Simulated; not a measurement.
Consider the formation energy of TaTe (Cmcm) from the elements. Reaction: Te (P3₁21) + Ta (bcc) → TaTe (Cmcm). Negative: the products are lower in energy. The value is per atom of the solid.

TaTe (Cmcm), 4 atoms in the cell; this is a structure built by hand that this text hasn't matched to a measured one; metallic (partly filled levels) with PBE, k-point mesh 10×8×10 on the run's own vectors.
```xyz
4
Lattice="3.5271 0.0000 0.0000 0.0000 0.0000 -4.6981 -1.7635 5.0592 0.0000" Properties=species:S:1:pos:R:3 pbc="T T T"
Te     0.0000     3.6568    -1.1745
Ta     0.0000     0.8024    -1.1745
Te     1.7635     1.4025    -3.5236
Ta     1.7635     4.2568    -3.5236
```

Te (P3₁21), 3 atoms in the cell, k-point mesh 12×12×6 on the run's own vectors. Conventional cell: a = 4.3164 Å, b = 4.3164 Å, c = 5.9666 Å, α = 90.00°, β = 90.00°, γ = 120.00°.

Ta (bcc, Im-3m), 1 atom in the cell, k-point mesh 26×26×26 on the run's own vectors. Conventional cell: a = 3.2869 Å, b = 3.2869 Å, c = 3.2869 Å, α = 90.00°, β = 90.00°, γ = 90.00°.

Computed with an electronic-structure code (plane waves, PAW), the program's default PAW set, cutoff 420 eV, 500 eV for r2SCAN. The structures are at rest with PBE+D3(BJ); other levels are single points on them. Neutral cells; Fermi-Dirac smearing of at most 0.10 eV in the solids, energies taken to zero width. The lattices are those relaxed with PBE+D3(BJ), so at other levels the solids can be strained, which adds to the spread. A dispersion term (D3(BJ), or D4 for r2SCAN) was computed beside these levels and is taken off wherever the name lacks it. No zero-point or thermal terms. Spin-orbit coupling is left out.

Problem. What value does r2SCAN+D4 give?

Solution. 0.05 eV/atom, for Te (P3₁21) + Ta (bcc) → TaTe (Cmcm).

Problem. What do the other levels give, and how wide is the spread?

Solution. 
```tsv
Level	value (eV/atom)	less r2SCAN+D4
PBE	0.11	0.06
r2SCAN	0.07	0.02
```

The levels shown span 0.06 eV/atom, from r2SCAN+D4 (0.05) to PBE (0.11).

The program is a first-principles code.
